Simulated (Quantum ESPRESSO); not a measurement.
Output of a Quantum ESPRESSO run (abridged):

```
     Message from routine setup:
     using ibrav=0 with symmetry is DISCOURAGED, use correct ibrav instead
     G-vector sticks info
     --------------------
     sticks:   dense  smooth     PW     G-vecs:    dense   smooth      PW
     Sum        1737     867    263                57579    20355    3479

     bravais-lattice index     =            0
     lattice parameter (alat)  =       6.9568  a.u.
     unit-cell volume          =     595.7212 (a.u.)^3
     number of atoms/cell      =            6
     number of atomic types    =            2
     number of electrons       =        66.00
     number of Kohn-Sham states=           40
     kinetic-energy cutoff     =      40.0000  Ry
     charge density cutoff     =     320.0000  Ry
     scf convergence threshold =      1.0E-09
     mixing beta               =       0.7000
     number of iterations used =            8  plain     mixing
     Exchange-correlation= SLA  PW   PSX  PSC
                           (   1   4  10   8   0   0   0)

     crystal axes: (cart. coord. in units of alat)
               a(1) = (   1.000000   0.000000   0.000000 )
               a(2) = (   0.000000   1.409628   0.000000 )
               a(3) = (  -0.959048   0.000000   1.255181 )

     reciprocal axes: (cart. coord. in units 2 pi/alat)
               b(1) = (  1.000000 -0.000000  0.764071 )
               b(2) = (  0.000000  0.709407 -0.000000 )
               b(3) = (  0.000000  0.000000  0.796698 )

     ./ag_pbesol_v1.4.uspp.F.UPF
     Pseudo is Ultrasoft + core correction, Zval = 19.0
     Using radial grid of  887 points,  6 beta functions with:
     Q(r) pseudized with  6 coefficients,  rinner =    1.300   1.300   1.300
                                                       1.300   1.300

     ./f_pbesol_v1.4.uspp.F.UPF
     Pseudo is Ultrasoft, Zval =  7.0
     Using radial grid of  799 points,  4 beta functions with:
   [... lines left out ...]
         6        F      tau(   6) = (   0.0973964   0.4135707   0.8752505  )

   Crystallographic axes

     site n.     atom                  positions (cryst. coord.)
         1        Ag     tau(   1) = (  0.0000000  0.5000000  0.5000000  )
         2        Ag     tau(   2) = (  0.0000000  0.0000000  0.0000000  )
         3        F      tau(   3) = (  0.7661500  0.2066100  0.1973100  )
         4        F      tau(   4) = (  0.2338500  0.7933900  0.8026900  )
         5        F      tau(   5) = (  0.2338500  0.7066100  0.3026900  )
         6        F      tau(   6) = (  0.7661500  0.2933900  0.6973100  )

     number of k points=    45  Fermi-Dirac smearing, width (Ry)=  0.0037
                       cart. coord. in units 2pi/alat
        k(    1) = (   0.0000000   0.0000000   0.0000000), wk =   0.0178571
        k(    2) = (   0.0000000   0.0000000   0.1991744), wk =   0.0357143
        k(    3) = (   0.0000000   0.0000000  -0.3983488), wk =   0.0178571
   [... 42 lines left out ...]

     Dense  grid:    57579 G-vectors     FFT dimensions: (  40,  60,  64)

     Smooth grid:    20355 G-vectors     FFT dimensions: (  30,  40,  48)

     Initial potential from superposition of free atoms

     starting charge      64.9999, renormalised to      66.0000
     Self-consistent Calculation

     iteration #  1     ecut=    40.00 Ry     beta= 0.70
     Davidson diagonalization with overlap

---- Real-time Memory Report at c_bands before calling an iterative solver
           229 MiB given to the printing process from OS
           109 MiB allocation reported by mallinfo(arena+hblkhd)
------------------
     ethr =  1.00E-02,  avg # of iterations =  3.5

     total energy              =    -783.72087399 Ry
     estimated scf accuracy    <       2.28443313 Ry

     iteration #  2     ecut=    40.00 Ry     beta= 0.70
     Davidson diagonalization with overlap

---- Real-time Memory Report at c_bands before calling an iterative solver
           339 MiB given to the printing process from OS
           157 MiB allocation reported by mallinfo(arena+hblkhd)
------------------
     ethr =  3.46E-03,  avg # of iterations =  2.0

     total energy              =    -784.12333331 Ry
     estimated scf accuracy    <       4.73036205 Ry

     iteration #  3     ecut=    40.00 Ry     beta= 0.70
   [... lines left out ...]
------------------
     ethr =  3.46E-03,  avg # of iterations =  2.0

     total energy              =    -784.98959791 Ry
     estimated scf accuracy    <       0.05655966 Ry

   [... 3 blocks of this kind left out ...]

     iteration #  7     ecut=    40.00 Ry     beta= 0.70
     Davidson diagonalization with overlap

---- Real-time Memory Report at c_bands before calling an iterative solver
           344 MiB given to the printing process from OS
           163 MiB allocation reported by mallinfo(arena+hblkhd)
------------------
     ethr =  1.60E-09,  avg # of iterations =  2.0

     total energy              =    -785.00010671 Ry
     estimated scf accuracy    <       0.00000002 Ry

     iteration #  8     ecut=    40.00 Ry     beta= 0.70
     Davidson diagonalization with overlap

---- Real-time Memory Report at c_bands before calling an iterative solver
           345 MiB given to the printing process from OS
           164 MiB allocation reported by mallinfo(arena+hblkhd)
------------------
     ethr =  2.77E-11,  avg # of iterations =  2.0
     End of self-consistent calculation

          k = 0.0000 0.0000 0.0000 (  2519 PWs)   bands (ev):

   -84.8687 -84.8685 -48.5576 -48.5557 -48.5085 -48.5064 -48.0391 -48.0390
   -16.6608 -16.2597 -16.2306 -16.1359  -0.9554  -0.8018   0.3850   0.6445
     0.9892   1.2873   1.5785   2.0020   2.6967   2.7118   2.8757   2.9218
     3.0220   3.0525   3.1788   3.2073   3.7476   4.0026   4.5781   5.1091
     5.4405   6.7538   8.3934  13.9437  13.9481  14.4557  17.4834  18.5428

     occupation numbers
     1.0000   1.0000   1.0000   1.0000   1.0000   1.0000   1.0000   1.0000
     1.0000   1.0000   1.0000   1.0000   1.0000   1.0000   1.0000   1.0000
     1.0000   1.0000   1.0000   1.0000   1.0000   1.0000   1.0000   1.0000
     1.0000   1.0000   1.0000   1.0000   1.0000   1.0000   1.0000   1.0000
     0.9853   0.0000   0.0000   0.0000   0.0000   0.0000   0.0000   0.0000

          k = 0.0000 0.0000 0.1992 (  2524 PWs)   bands (ev):

   -84.8686 -84.8685 -48.5573 -48.5560 -48.5084 -48.5069 -48.0390 -48.0390
   -16.5894 -16.2735 -16.2319 -16.1974  -0.7444  -0.5307   0.4738   0.6707
     0.9813   1.0656   1.1343   1.7740   2.0066   2.3522   2.7055   2.9678
     3.3192   3.3849   3.4975   3.6744   3.8123   4.3159   4.4006   5.0143
     5.3889   6.4283   9.1748  12.8081  14.4150  14.7463  16.9963  17.5953

     occupation numbers
     1.0000   1.0000   1.0000   1.0000   1.0000   1.0000   1.0000   1.0000
     1.0000   1.0000   1.0000   1.0000   1.0000   1.0000   1.0000   1.0000
     1.0000   1.0000   1.0000   1.0000   1.0000   1.0000   1.0000   1.0000
     1.0000   1.0000   1.0000   1.0000   1.0000   1.0000   1.0000   1.0000
     0.9947   0.0000   0.0000   0.0000   0.0000   0.0000   0.0000   0.0000

   [... 43 blocks of this kind left out ...]

     the Fermi energy is     5.6506 ev

!    total energy              =    -785.00010672 Ry
     estimated scf accuracy    <          6.6E-10 Ry
     smearing contrib. (-TS)   =      -0.00243777 Ry
     internal energy E=F+TS    =    -784.99766895 Ry

     The total energy is F=E-TS. E is the sum of the following terms:
     one-electron contribution =    -469.28400765 Ry
     hartree contribution      =     260.12963778 Ry
     xc contribution           =     -93.83015620 Ry
     ewald contribution        =    -482.01314288 Ry

     convergence has been achieved in   8 iterations

     Forces acting on atoms (cartesian axes, Ry/au):

     atom    1 type  1   force =     0.00000000   -0.00000000    0.00000000
     atom    2 type  1   force =     0.00000000   -0.00000000    0.00000000
     atom    3 type  2   force =    -0.00029762    0.00013218   -0.00039104
     atom    4 type  2   force =     0.00029762   -0.00013218    0.00039104
     atom    5 type  2   force =     0.00029762    0.00013218    0.00039104
     atom    6 type  2   force =    -0.00029762   -0.00013218   -0.00039104

     Total force =     0.001018     Total SCF correction =     0.000035

          total   stress  (Ry/bohr**3)                   (kbar)     P=       -9.46
  -0.00007930   0.00000000   0.00002560          -11.67        0.00        3.77
   0.00000000  -0.00006713   0.00000000            0.00       -9.88        0.00
   0.00002560   0.00000000  -0.00004640            3.77        0.00       -6.83

   JOB DONE.
```

### Question
Write an input that gives this output.

### Answer
Other spellings and defaults could give the same log, and not every line can be read from it. The input that was run (DFT, PBEsol, plane waves, GBRV 1.5 ultrasoft (PBESOL) pseudopotentials):

```fortran
&CONTROL
  calculation = 'scf'
  prefix = 'AgF2'
  outdir = './work'
  pseudo_dir = './'
  verbosity = 'high'
  tprnfor = .true.
  tstress = .true.
/
&SYSTEM
  ibrav = 0
  nat = 6
  ntyp = 2
  ecutwfc = 40
  ecutrho = 320
  occupations = 'smearing'
  smearing = 'fermi-dirac'
  degauss = 0.0036749
/
&ELECTRONS
  conv_thr = 1.0d-9
/
ATOMIC_SPECIES
Ag   107.8682  ag_pbesol_v1.4.uspp.F.UPF
F     18.9984  f_pbesol_v1.4.uspp.F.UPF
ATOMIC_POSITIONS {crystal}
Ag    0.0000000000    0.5000000000    0.5000000000
Ag    0.0000000000    0.0000000000    0.0000000000
F     0.7661500000    0.2066100000    0.1973100000
F     0.2338500000    0.7933900000    0.8026900000
F     0.2338500000    0.7066100000    0.3026900000
F     0.7661500000    0.2933900000    0.6973100000
K_POINTS {automatic}
7 4 4  0 0 0
CELL_PARAMETERS {bohr}
   6.9568188579     0.0000000000     0.0000000000
   0.0000000000     9.8065258539     0.0000000000
  -6.6719218577     0.0000000000     8.7320691534
```

The starting cell comes from a database of computed structures (which also holds hypothetical and non-ambient phases and stackings), without a prior relaxation at this level. The run gives no clean gap (levels at the Fermi energy touch, overlap or are partly filled at this smearing). It was done without spin polarisation, while Ag(II) is a d⁹ ion with an unpaired electron and AgF2 is an antiferromagnetic insulator. The missing gap therefore belongs to the non-magnetic state that was run and does not show that the compound is a metal.
